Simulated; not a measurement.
Antifluorite Li₂O: smallest direct gap on the k points sampled by level of theory

No measured value is used here.

| level (code) | value (eV) |
|---|---|
| LDA | 5.47 |
| PBE | 5.49 |
| r²SCAN | 6.20 |
| HSE06 | ? |
| r²SCAN0 | ? |
| Hartree–Fock | 15.79 |
| G0W0@PBEsol | 8.29 |

### Question
Fill in the missing entries.

### Answer

- HSE06, value (eV): 7.16
- r²SCAN0, value (eV): 8.34

At these levels the smallest gap is indirect and lower: LDA 4.87, PBE 5.05, r²SCAN 5.77, HSE06 6.65, r²SCAN0 7.84, Hartree–Fock 15.07, G0W0@PBEsol 7.80 eV. Computed values are for a static lattice.  Values are at the measured cell. Cutoffs and k meshes differ between the levels. The program's density-functional and Hartree–Fock values are scalar-relativistic unless marked +SOC, with PAW data made under PBE.
